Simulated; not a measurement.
Pd: transverse stress against strain

Pd (fcc, Fm-3m, 14.949 Å³/atom at rest, cube axes along x, y and z) under a strain ε along a cube axis (axis z), the other axes held. r2SCAN in a plane-wave DFT program (PAW, default set), 500 eV, 29×29×29 Γ-centred mesh, Fermi-Dirac smearing 0.10 eV, without spin polarisation (Pd held non-magnetic, as the real metal is; a magnetic state wasn't tried); ions are relaxed within the symmetry of each cell. Stress is positive for a compressed cell.

Here s stands for strain and y for stress xx.

| strain (%) | stress xx (GPa) |
|---|---|
| -1.50 | 2.65 |
| -1.00 | 1.73 |
| -0.50 | 0.85 |
| 0.00 | 0.00 |
| 0.50 | -0.82 |
| 1.00 | -1.60 |
| 1.50 | -2.36 |
| 3.00 | ? |

Fit y of the 7 rows that show it with a straight line. Means: s 0, y 0.064. About the means, the sum of products is -11.680 and the sum of squares of s is 7.0000; the slope is their ratio. Least squares gives y = 0.064 - 1.6686·s. Residuals (row less fit): 0.083, -0.003, -0.048, -0.064, -0.050, 0.005, 0.079; standard error 0.066 (degrees of freedom: 5). The slope gives the elastic constant C12 = 167 ± 3 GPa.

### Question
Estimate the missing y (s = 3.00); what did the run itself give?

### Answer
y = 0.064 - 1.6686 × 3.0 = -4.942 GPa. The calculation gives -4.47 GPa, 0.472 GPa above the prediction (6.6 % of the range of y in the table once this row's value is filled in). The row lies outside the fitted rows, so this is an extrapolation. From the scatter of the fitted rows alone, a prediction at this place has a standard error of 0.104 GPa, so the miss is 4.5 times that.

One order more, fitted to all 13 runs of the series, follows each within 0.01, so the miss is the next term of a smooth law. In a metal these values are sensitive to mesh and smearing; energies are taken to zero smearing, stresses follow the free energy. Rows are the converged runs of the series near zero and its far end; series whose fitted rows scatter by over a few per cent of the range, as at a crossing or softening among them, aren't shown in this form. Most that stay on the fit to the last digits aren't either.
